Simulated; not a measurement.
Worked calculations on one periodic cell of amorphous silicon oxynitride (Si$_{45}$O$_{18}$N$_{48}$): Si45O18N48, 111 atoms, volume 1478.3 Å³, made by a melt-quench on the CHGNet potential and relaxed with DFT. O and N atoms were pushed apart under 1.9 Å during the dynamics, to hinder bonds among them. It is a model cell: composition and starting density were chosen by hand, and all elements were melted together. Cycles of charging were run to anneal it. Level of theory: PBE, scalar-relativistic without spin-orbit coupling (plane waves to 420 eV, PAW). Sampling: a 2×2×2 Γ-centred mesh; Fermi-Dirac width 0.02 eV; no spin polarisation. Its volume was relaxed, its shape was free, and it stands at a mean pressure of 0.0 GPa with stress components up to 0.0 GPa; the relaxation ran on the zone centre alone. Its density went from a set 2.46 to 2.50 g/cm³. The cell is small and was quenched far faster than a real film, so it is one sample of the glass.

Question: Count formal charges (Si +4, O -2, N -3). What does the count lead one to expect at the Fermi level, and what does the calculation give?

Answer: 45 × (+4) + 18 × (-2) + 48 × (-3) = 0. The charges balance, so the anion-derived valence states can be full and a gap can open. On this mesh the highest filled and lowest empty level lie 2.58 eV apart, the PBE gap of this cell, with a localised state at one edge or both.

Four energies for an added electron at PBE on the zone centre alone (charged cells in a uniform background, spin-polarised): neutral at the neutral geometry -57343.493 eV; charged at the neutral geometry -57335.863 eV; charged and relaxed -57336.483 eV; neutral at the charged geometry -57342.642 eV.

Question: Find the two relaxation energies and their sum, the reorganisation energy.

Answer: On charging: -57335.863 − (-57336.483) = 0.620 eV. On discharging: -57342.642 − (-57343.493) = 0.851 eV. The sum is 1.471 eV. The carrier's level spreads over 5 of the 111 atoms' worth, so it counts as localised, most on one Si atom with neighbours N 1.68 Å, N 1.71 Å, N 1.75 Å (neutral geometry). The values are uncorrected: the image energy of a point charge in this cell, 2.84 × 14.40 / (2 × 11.4) = 1.8 eV before screening, is screened by electrons alone at the fixed geometry and by ions too after relaxing, and the carrier can be spread before it relaxes, so each term can be off by up to that value times 1/ε∞, some tenths of an eV. PBE's self-interaction favours spread-out carriers, so a hybrid can localise more.

Four energies for a hole at PBE on the zone centre alone (charged cells in a uniform background, spin-polarised): neutral at the neutral geometry -57343.493 eV; charged at the neutral geometry -57348.245 eV; charged and relaxed -57348.389 eV; neutral at the charged geometry -57343.234 eV.

Question: Find the two relaxation energies and their sum, the reorganisation energy.

Answer: On charging: -57348.245 − (-57348.389) = 0.144 eV. On discharging: -57343.234 − (-57343.493) = 0.259 eV. The sum is 0.403 eV. The carrier's level spreads over 6 of the 111 atoms' worth, so it counts as localised, most on one N atom with neighbours Si 1.61 Å, Si 1.61 Å (neutral geometry). The values are uncorrected: the image energy of a point charge in this cell, 2.84 × 14.40 / (2 × 11.4) = 1.8 eV before screening, is screened by electrons alone at the fixed geometry and by ions too after relaxing, and the carrier can be spread before it relaxes, so each term can be off by up to that value times 1/ε∞, some tenths of an eV. PBE's self-interaction favours spread-out carriers, so a hybrid can localise more.
